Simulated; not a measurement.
**The (110) surface of rock-salt CaO in its 1x1 cell (cut with top plane Ca + O, bottom plane Ca + O), outermost plane spacing 1.71 Å in the ideal cut**

Method: PBE (plane waves to 420 eV, PAW).

Model: 16-atom slab, Ca8O8, 12.0 Å thick at the start, 8x5x1 mesh, Fermi-Dirac 0.025 eV, dipole correction, all atoms relaxed; held to the start's symmetry, so lower structures may exist; no spin, no spin-orbit, no U.

```
Item                                                                                  Value
-------------------------------------------------------------------  ----------------------
surface energy (mean of both faces)                                               1.47 J/m²
surface energy before relaxation                                                  1.65 J/m²
ionisation potential (bulk valence edge below the top vacuum level)                 4.21 eV
electron affinity (the ionisation potential less the bulk band gap)                 0.55 eV
energy released by relaxation                                                       0.38 eV
cost                                                                 roughly 6 core-minutes
```
